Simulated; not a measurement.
# TiC: response to strain

Base system: TiC in the rock salt structure (space group Fm-3m, No. 225; relaxed with 0.1 eV smearing).

```
CELL_PARAMETERS angstrom
      0.00000     2.16654     2.16654
      2.16654     0.00000     2.16654
      2.16654     2.16654     0.00000
ATOMIC_POSITIONS crystal
  Ti 0.00000 0.00000 0.00000
  C  0.50000 0.50000 0.50000
```

Cartesian axes are those of the cell as printed.

Strains are applied to the cell and any free atomic positions relax; under biaxial strain the out-of-plane vector relaxes too.

Level of theory: PBE (PAW; 420 eV plane waves; no SOC).

Notes on the quantities. pressure: mean of the normal stresses, compression positive; energy relative to the base: free energy F.

```csv
variant,pressure,shortest interatomic distance,space group,energy relative to the base
base,0.0 GPa,2.167 Å,Fm-3m (No. 225),0 meV/atom
"biaxial strain −0.28 %, plane normal [110], relaxed out of plane",1.0 GPa,2.160 Å,Immm (No. 71),+0.3 meV/atom
"biaxial strain +2.22 %, plane normal [110], relaxed out of plane",-7.4 GPa,2.178 Å,Immm (No. 71),+16 meV/atom
"biaxial strain +0.80 %, plane normal [111], relaxed out of plane",-2.8 GPa,2.175 Å,R-3m (No. 166),+2.1 meV/atom
isotropic strain +1.67 %,-11.3 GPa,2.203 Å,Fm-3m (No. 225),+19 meV/atom
isotropic strain +4.47 %,-25.2 GPa,2.263 Å,Fm-3m (No. 225),+125 meV/atom
isotropic strain +5.07 %,-27.5 GPa,2.276 Å,Fm-3m (No. 225),+158 meV/atom
uniaxial strain ε_zz = −4.51 %,13.8 GPa,2.069 Å,I4/mmm (No. 139),+39 meV/atom
uniaxial strain ε_zz = +5.53 %,-10.9 GPa,2.167 Å,I4/mmm (No. 139),+40 meV/atom
tensor shear ε_xz = −0.98 %,0.0 GPa,2.167 Å,Immm (No. 71),+2.1 meV/atom
```

A biaxial case was relaxed in a doubled cell and then solved in the primitive one. No phonon test of stability was made. The base started in Pnma and relaxed to Fm-3m at this level. All final runs are without spin polarisation.
